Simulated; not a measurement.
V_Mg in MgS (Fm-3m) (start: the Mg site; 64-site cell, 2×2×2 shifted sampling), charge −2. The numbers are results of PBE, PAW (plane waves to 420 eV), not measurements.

```yaml
total_energy_of_the_defect_cell: -88578.8502 eV
total_energy_of_the_perfect_cell: -90519.9619 eV
"μ(Mg) in hcp Mg, atoms added −1": -1923.8024 eV
"Δμ(Mg), S-rich": -2.897 eV
valence-band maximum on the cell's zero: 6.215 eV
image_correction_with_alignment: 0.771 eV
fermi_level_above_the_maximum: 2.00 eV
```

### Question
Work out the formation energy.

### Answer
E_f = E(defect) − E(perfect) − Σ n μ + q (E_VBM + E_F) + E_corr = 1941.112 − (1926.699) + (-16.429) + (0.771) = -1.25 eV.
